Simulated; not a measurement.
What uniaxial stress, 8 GPa compression along x does to VSi2

Consider VSi₂ (space group P6_422, No. 181; a = 4.533 Å, c = 6.326 Å; weakly magnetic (sensitive to the mesh)). Axes: x lies along a and z along c of the hexagonal cell.

Now apply this change: uniaxial stress, 8 GPa compression along x, with the cell and atoms free to relax against it.

Level of theory: r2SCAN, no spin-orbit coupling, earlier PAW set. Settings: 12×12×8 k-points, 0.05 eV Fermi–Dirac smearing.

| quantity | base | changed | shift |
|---|---|---|---|
| volume per atom | 12.51 Å³ | 12.33 Å³ | -0.18 Å³ |
| space group | P6_422 (No. 181) | C222 (No. 21) | – |
| shortest interatomic distance | 2.465 Å | 2.464 Å | -0.001 Å |
| energy relative to the base (free energy F) | 0 meV/atom | +6.0 meV/atom | +6.0 meV/atom |
| band gap | zero | zero | – |
| magnetic state | weakly magnetic (sensitive to the mesh) | weakly magnetic (sensitive to the mesh) | – |
| largest site moment | 0.05 μB | 0.15 μB | +0.10 μB |
| strain response (xx, yy, zz) (rough) | – | (−1.97, +0.22, +0.34) % | – |

Other magnetic orders, which the real material may have, were not ruled out. Without a gap, meshes like the base's 12×12×8 leave anisotropic stresses uncertain by several tenths of a GPa, and small strain energies with them. Stability under load was not tested beyond the relaxation. Starting moments died away, wholly or in part, for the base; another magnetic solution may exist.
